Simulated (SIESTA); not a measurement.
Input and output of a self-consistent single point for a (100) slab of CoF2 (cut from a parent of space group no. 136; 24 atoms in the cell) (SIESTA).

Method of the run: LDA PW92, numerical atomic orbitals DZP, PseudoDojo LDA standard norm-conserving potentials (rewritten from UPF to PSML) (SIESTA 5.4.2).

The change in words: 24 atoms deep slab. Reference geometry:
```
CoF2
1.0
    4.62030     0.00000     0.00000
    0.00000     3.18316     0.00000
    0.00000     0.00000    18.11811
Co F
2 4
Direct
  0.00000   0.00000   0.56375
  0.50000   0.50000   0.43625
  0.30434   0.00000   0.38635
  0.69566   0.00000   0.48614
  0.80434   0.50000   0.61365
  0.19566   0.50000   0.51386
```
Moments meant for the start (each program seeds them in its own way; μB, in the order of the atoms Co Co F F F F): 3.0 3.0 0.0 0.0 0.0 0.0.

Reference input (self-consistent single point, DFT, LDA PW92, numerical atomic orbitals DZP, PseudoDojo LDA standard norm-conserving potentials (rewritten from UPF to PSML)): XC.functional = LDA; XC.authors = PW92; potentials = PseudoDojo LDA standard; PAO.BasisSize = DZP; PAO.EnergyShift = 0.005 Ry; MeshCutoff = 350 Ry; kgrid.MonkhorstPack = 3 4 1; OccupationFunction = FD; ElectronicTemperature = 10 meV; Spin = polarized; DM.InitSpin = [1 +3.00, 2 +3.00, 3 +0.00, 4 +0.00, 5 +0.00, 6 +0.00]; MaxSCFIterations = 150. This run's input differs from it in these lines:

```diff
@@ -4,3 +4,3 @@
 
-NumberOfAtoms                6
+NumberOfAtoms                24
 NumberOfSpecies              2
@@ -14,3 +14,3 @@
      0.000000000    3.183164000    0.000000000
-     0.000000000    0.000000000   18.118109000
+     0.000000000    0.000000000   31.978978000
 %endblock LatticeVectors
@@ -18,8 +18,26 @@
 %block AtomicCoordinatesAndAtomicSpecies
-     0.000000000    0.000000000   10.214102067  1
-     2.310151000    1.591582000    7.904006933  1
-     1.406142711    0.000000000    7.000003885  2
-     3.214159289    0.000000000    8.808009982  2
-     3.716293711    1.591582000   11.118105115  2
-     0.904008289    1.591582000    9.310099018  2
+     0.000000000    0.000000000   10.214085573  1
+     2.310151000    1.591582000    7.903988160  1
+     1.406142711    0.000000000    7.000006410  2
+     3.214159289    0.000000000    8.808001890  2
+     3.716293711    1.591582000   11.118099302  2
+     0.904008289    1.591582000    9.310103823  2
+     0.000000000    0.000000000   14.834376336  1
+     2.310151000    1.591582000   12.524278923  1
+     1.406142711    0.000000000   11.620297173  2
+     3.214159289    0.000000000   13.428292652  2
+     3.716293711    1.591582000   15.738390065  2
+     0.904008289    1.591582000   13.930394586  2
+     0.000000000    0.000000000   19.454699077  1
+     2.310151000    1.591582000   17.144601664  1
+     1.406142711    0.000000000   16.240587935  2
+     3.214159289    0.000000000   18.048583414  2
+     3.716293711    1.591582000   20.358680827  2
+     0.904008289    1.591582000   18.550685348  2
+     0.000000000    0.000000000   24.074989840  1
+     2.310151000    1.591582000   21.764892427  1
+     1.406142711    0.000000000   20.860878698  2
+     3.214159289    0.000000000   22.668874177  2
+     3.716293711    1.591582000   24.978971590  2
+     0.904008289    1.591582000   23.170976110  2
 %endblock AtomicCoordinatesAndAtomicSpecies
@@ -46,2 +64,20 @@
   6 +0.00
+  7 +3.00
+  8 +3.00
+  9 +0.00
+  10 +0.00
+  11 +0.00
+  12 +0.00
+  13 +3.00
+  14 +3.00
+  15 +0.00
+  16 +0.00
+  17 +0.00
+  18 +0.00
+  19 +3.00
+  20 +3.00
+  21 +0.00
+  22 +0.00
+  23 +0.00
+  24 +0.00
 %endblock DM.InitSpin
```

Output (repeated stretches shortened):

```
        iscf     Eharris(eV)        E_KS(eV)     FreeEng(eV)     dDmax    Ef(eV) dHmax(eV)
   scf:    1   -43918.856434   -43935.772782   -43935.793114  0.778599 -2.628361 13.516257
     spin moment: {S} , |S| = {        0.0        0.0   24.16812 }    24.16812
   scf:    2   -43610.013021   -43834.384276   -43834.397640  0.501055 -3.338452 82.588503
     spin moment: {S} , |S| = {        0.0        0.0   24.00000 }    24.00000
   scf:    3   -43918.798214   -43880.273304   -43880.288416  0.136960 -3.377094 63.047848
     spin moment: {S} , |S| = {        0.0        0.0   24.00000 }    24.00000
   [... lines left out ...]
     spin moment: {S} , |S| = {        0.0        0.0   24.00000 }    24.00000
   scf:  148   -43957.731132   -43957.731131   -43957.753393  0.000050 -5.356638  0.000964
     spin moment: {S} , |S| = {        0.0        0.0   24.00000 }    24.00000
   scf:  149   -43957.731131   -43957.731131   -43957.753393  0.000014 -5.356635  0.000251
     spin moment: {S} , |S| = {        0.0        0.0   24.00000 }    24.00000
   scf:  150   -43957.731131   -43957.731131   -43957.753393  0.000017 -5.356635  0.001038
     spin moment: {S} , |S| = {        0.0        0.0   24.00000 }    24.00000
SCF_NOT_CONV: SCF did not converge in maximum number of steps (required).
SCF_NOT_CONV: SCF did not converge in maximum number of steps (required).
Geom step, scf iteration, dDmax, dHmax:    0   150      0.000017     0.000076
Geom step, scf iteration, dDmax, dHmax:    0   150      0.000017     0.000076

ABNORMAL_TERMINATION
ABNORMAL_TERMINATION
Stopping Program from Node:    0
Stopping Program from Node:    0
```

The run ended unconverged after 150 iterations. All Co moments were started parallel (ferromagnetic), whereas bulk CoF2 orders antiferromagnetically at low temperature, so the energies and the total moment are not those of the ground-state order.

The starting cell comes from a database of computed structures (which also holds hypothetical and non-ambient phases and stackings), without a prior relaxation at this level. The slab is cut from that crystal, and its faces are unrelaxed. Its lattice was rescaled by up to half a per cent. Values carry the incompleteness of an atom-centred basis.

Cost on one core of a shared machine: roughly 10 min.
